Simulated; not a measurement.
A self-consistent single point of YMg6Ti (P1, 8 atoms in the cell) with the unnamed code.

Computed with PBEsol, PAW files made with PBE (plane waves; the unnamed code).

```yaml
crystal:
  lattice:
    - [5.12649, 0.00000, 0.00000]
    - [0.00000, 3.26341, 5.65498]
    - [0.00000, -3.26341, 5.65498]
  atoms:
    - { symbol: Y, position: [0.02304, 0.82680, 0.82485] }
    - { symbol: Mg, position: [0.00099, 0.35717, 0.81700] }
    - { symbol: Mg, position: [0.98730, 0.81722, 0.33776] }
    - { symbol: Mg, position: [0.00949, 0.34271, 0.33841] }
    - { symbol: Mg, position: [0.47816, 0.16384, 0.68294] }
    - { symbol: Mg, position: [0.49765, 0.65837, 0.17488] }
    - { symbol: Mg, position: [0.50474, 0.16619, 0.16362] }
    - { symbol: Ti, position: [0.49862, 0.66770, 0.66055], spin: 1.0 }
```
(The spins are starting values, not results.)

Reference input (self-consistent single point, DFT, PBEsol, plane waves, PAW files made with PBE): basis.ecutwfc = 420 eV; kpoints.mp_grid.grid = 4 3 3; hamiltonian.xc = pbesol; hamiltonian.pseudopotentials = {kind: paw} (the program's default PAW files); magnetization.spin_polarized = true; scf.occupations.method = fermi_dirac; scf.occupations.width = 0.1 eV. This run's input differs from it in these lines:

Unnamed-code input:
```diff
@@ -25,3 +25,3 @@
 scf:
-  occupations: { method: fermi_dirac, width: 0.1 eV }
+  occupations: { method: methfessel_paxton, width: 0.3 eV }
 output:
```

Log, with long lists cut:

```
SCF iter   1: F=—  HF=-17741.329140 eV  |F-HF|=—  |Δ(HF+E_count)|=         —  Δρ=1.56e-2 (↑1.56e-2 ↓1.27e-2)  dr2=5.33e0  dr2_m=8.66e-2  M=0.766 μB ∫|m|=0.836 μB  β_m=0.30  ethr=3.10e-3  ⟨swp⟩=6.2  Hψ=7400  notcnv=0
Mixer restart at iter 1: flushing history
all-band conjugate gradients solve this SCF's bands
preconditioner: auto → Kerker (q_TF=auto, 2.378 Å⁻¹)
spin=Collinear: Kerker preconditioning applied to the charge; magnetization (m = ρ↑ − ρ↓) channel mixes plain (no charge-response kernel on spin).
   [... lines left out ...]
SCF iter  17: F=—  HF=-17740.216745 eV  |F-HF|=—  |Δ(HF+E_count)|=   1.94e-9  S|Δr|=    0.00e0  Δρ=2.55e-6 (↑2.55e-6 ↓1.05e-6)  dr2=1.91e-8  dr2_m=3.92e-9  M=2.157 μB ∫|m|=2.299 μB  β_m=0.96  ethr=1.20e-10  ⟨swp⟩=9.2  Hψ=7295  notcnv=0
SCF iter  18: F=-17740.216745 eV  HF=-17740.216745 eV  |F-HF|=7.20e-10  |Δ(HF+E_count)|=   1.12e-9  S|Δr|=    0.00e0  Δρ=4.68e-7 (↑4.68e-7 ↓3.15e-7)  dr2=1.23e-9  dr2_m=7.47e-11  M=2.157 μB ∫|m|=2.299 μB  ethr=2.30e-11  ⟨swp⟩=3.0  Hψ=4674  notcnv=0
SCF 1 converged in 18 iterations: F = -17740.216745 eV  dr2 = 1.23e-9
Stability not checked (fill_not_monotonic)
Magnetization: 2.1572 μB (42.5786 up, 40.4214 down)
Absolute magnetization: 2.2988 μB (∫|ρ↑−ρ↓|, with the PAW one-centre terms)
Spin contamination: 0.1227 ħ² per cell (⟨S²⟩ above its minimum at these occupations)
Per-site moments (μB) at R_I (Å): [(0.1469762043385343, 1.244653696533642), (0.016616179454458122, 1.2655557965300355), (0.01538853945527348, 1.2655557965300355), (0.004873624457749888, 1.2679422959460784), (0.01138332137891944, 1.244653696533642), [...]
Free energy (F): -17740.216745 eV
Internal energy: -17740.211559 eV  (E = F + TS)
   [... lines left out ...]
Fermi energy:    6.698340 eV
   [... lines left out ...]
  atom   8  Ti     0.11622789    -0.03386404     0.10752773
--- Stress (GPa, compression-positive) ---
       -0.868930       0.225655       0.360713
        0.225655      -1.219896       0.324282
        0.360713       0.324282      -0.965272
  P = ⅓ Tr σ = -1.0180 GPa (-10.180 kbar)
  The stress holds the Pulay correction. Without it, at fixed plane waves, as pw.x and ABINIT print it: P = -1.0245 GPa
```

The run converged in 18 iterations. Against the reference run the free energy goes up by 14.4 meV/atom, the pressure moves little (-1.00 to -1.02 GPa), the largest force hardly changes (0.878 to 0.881 eV/Å) and the size of the net moment moves little (0.25 to 0.27 μB/atom).

The starting cell comes from a database of computed structures (which also holds hypothetical and non-ambient phases and stackings), without a prior relaxation at this level. Its atoms were displaced at random from the sites of space group no. 38. With one magnetic atom in the cell only a parallel order is possible. The unnamed code's pressure includes its estimate of the finite-basis (Pulay) stress.

Cost on one core of a shared machine: roughly 50 s.
